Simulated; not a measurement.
The reference is SnO (space group P4/nmm, No. 129; a = 3.837 Å, c = 4.759 Å; layered, stacked along the Cartesian z axis). Axes: x, y, z lie along a, b, c of the conventional cell.

The values are results of Kohn–Sham DFT with the PBE-D3(BJ) functional, run with PAW and 420 eV plane waves, no SOC, not measurements.

For the base:

The pressure is 0.0 GPa and the shortest interatomic distance comes out as 4.235 bohr.

The change: uniaxial strain ε_xx = −2.40 %, all other strain components held at zero, atoms relaxed at fixed cell.

### Question
How does this affect the energy relative to the base?

### Answer
The energy increases by 3.0 meV/atom.

### Question
What does the calculation give for the largest internal atomic displacement after the change?

### Answer
The largest internal atomic displacement comes out as 0.023 Å.

### Question
Estimate the effect on the pressure.

### Answer
The pressure (mean of the normal stresses, compression positive) goes from zero to 1.6 GPa.

### Question
Predict the new shortest interatomic distance.

### Answer
The shortest interatomic distance shrinks by 0.037 bohr (4.235 bohr → 4.198 bohr).

Whether these cells are dynamically stable was not tested. The final runs are not spin-polarised.
